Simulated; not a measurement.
AlAs under load (space group F-43m), r2SCAN with spin-orbit coupling, rigid bands run with an electronic-structure code. Condition of this run: hydrostatic pressure 5 GPa (the target of the relaxation). Band gap 1.62 eV, N_c = 1.62e19 cm⁻³ and N_v = 2.36e19 cm⁻³ at 300 K, conductivity masses of 0.318 mₑ (electrons) and 0.579 mₑ (holes). Take k_BT = 0.02585 eV.

Q: What thermal injection velocity √(2k_BT/πm) limits a ballistic channel?

A: 9.54e6 cm/s for electrons and 7.07e6 cm/s for holes, a ratio of √(m_h/m_e) = 1.35, for dilute carriers.

Q: A film of it is 2 nm thick. Estimate the confinement energies in an infinite well.

A: ħ²π²/(2m t²) = 0.376 eV·nm²/(m/mₑ × t²) gives 296 meV for electrons and 162 meV for holes, so the gap would widen to about 2.08 eV. Finite barriers and nonparabolic bands lower this, and with several valleys or bands the heaviest mass along the normal sets the lowest level, not this average.

Q: What built-in voltage has an abrupt junction with N_A = 1e16 and N_D = 1e17 cm⁻³, all dopants ionised?

A: V_bi = E_g/e − (k_BT/e) ln(N_c N_v/(N_A N_D)) = 1.62 − 0.02585 × 12.85 = 1.29 V, for the computed gap.

Rigid bands with the computed gap; masses take one relaxation time for all states.
